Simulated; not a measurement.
Defect: Se vacancy in BeSe (F-43m), charge state +2. Calculation: PBE, PAW (plane waves to 420 eV).

64-site cell at the relaxed PBE lattice, the Γ point alone, smearing 0.01 eV, spin-restricted, no finite-size correction. No zero-point or tunnelling terms. The charge state is imposed; whether it is stable for some Fermi level was not computed. Forms of the defect that were not tried may lie lower.

Barriers: single points on a 2×2×2 k-point mesh shifted by half a step at the bands' geometries (they differ from the bands' own by up to 0.28 eV, and are uncertain by about as much).

Relaxed starting cell (atoms counted from 1):

```
CELL_PARAMETERS angstrom
     10.35546     0.00000     0.00000
      0.00000    10.35546     0.00000
      0.00000     0.00000    10.35546
ATOMIC_POSITIONS crystal
  Be 0.00075 0.00102 0.99791
  Be 0.96963 0.96987 0.53083
  Be 0.99865 0.50222 0.99858
  Be 0.00071 0.50305 0.49988
  Be 0.50191 0.99889 0.99853
  Be 0.50273 0.00093 0.49981
  Be 0.50030 0.50059 0.00017
  Be 0.50198 0.50218 0.50185
  Se 0.12497 0.12518 0.87555
  Se 0.12492 0.62520 0.37556
  Se 0.12497 0.62522 0.87554
  Se 0.62492 0.12522 0.37555
  Se 0.62494 0.12521 0.87559
  Se 0.62497 0.62522 0.37558
  Se 0.62494 0.62519 0.87553
  Be 0.96961 0.28061 0.22045
  Be 0.00074 0.24945 0.75332
  Be 0.00063 0.74746 0.25137
  Be 0.99865 0.74826 0.75264
  Be 0.50276 0.24952 0.25126
  Be 0.50192 0.25144 0.75257
  Be 0.50194 0.74820 0.24918
  Be 0.50033 0.74984 0.75090
  Se 0.12666 0.37609 0.12471
  Se 0.12325 0.37608 0.62640
  Se 0.12318 0.87434 0.12475
  Se 0.12670 0.87428 0.62639
  Se 0.62464 0.37529 0.12546
  Se 0.62529 0.37523 0.62562
  Se 0.62529 0.87515 0.12547
  Se 0.62463 0.87516 0.62564
  Be 0.28021 0.96996 0.22037
  Be 0.24917 0.00094 0.75324
  Be 0.24917 0.50305 0.25122
  Be 0.25126 0.50219 0.75252
  Be 0.74714 0.00100 0.25128
  Be 0.74796 0.99896 0.75258
  Be 0.74792 0.50227 0.24922
  Be 0.74963 0.50052 0.75096
  Se 0.37581 0.12698 0.12471
  Se 0.37581 0.12345 0.62634
  Se 0.37499 0.62489 0.12545
  Se 0.37504 0.62553 0.62561
  Se 0.87412 0.12355 0.12479
  Se 0.87410 0.12696 0.62642
  Se 0.87487 0.62558 0.12549
  Se 0.87489 0.62489 0.62569
  Be 0.24919 0.24945 0.99780
  Be 0.28025 0.28051 0.53066
  Be 0.25122 0.74826 0.99854
  Be 0.24921 0.74736 0.49980
  Be 0.74801 0.25147 0.99858
  Be 0.74716 0.24943 0.49981
  Be 0.74954 0.74985 0.00017
  Be 0.74798 0.74823 0.50194
  Se 0.37585 0.37614 0.37369
  Se 0.37499 0.37527 0.87591
  Se 0.37585 0.87427 0.37734
  Se 0.37498 0.87517 0.87516
  Se 0.87405 0.37616 0.37740
  Se 0.87493 0.37525 0.87522
  Se 0.87400 0.87433 0.37380
  Se 0.87488 0.87522 0.87597
```
Cell charge +2.

End state 1 differs by these moves (Å; atoms that move under 0.08 Å are left out):

```
atom  element     Δx     Δy     Δz
----  -------  -----  -----  -----
2          Be   0.32   0.29  -0.31
4          Be  -0.32   0.28  -0.31
16         Be   0.32  -0.31   0.28
17         Be  -0.32  -0.30   0.28
25         Se   0.00  -2.61  -2.61
32         Be  -0.30   0.29   0.29
35         Be   0.30   0.29   0.29
49         Be   0.00  -0.63  -0.63
```

### Question
Give the forward and backward barriers to end state 1 at the level PBE, PAW.

### Answer
forward 2.19 eV, backward 2.19 eV; at the saddle point atom 25 has neighbours Be at 2.07, 2 Be at 2.41 Å. The program found a first-order saddle point.
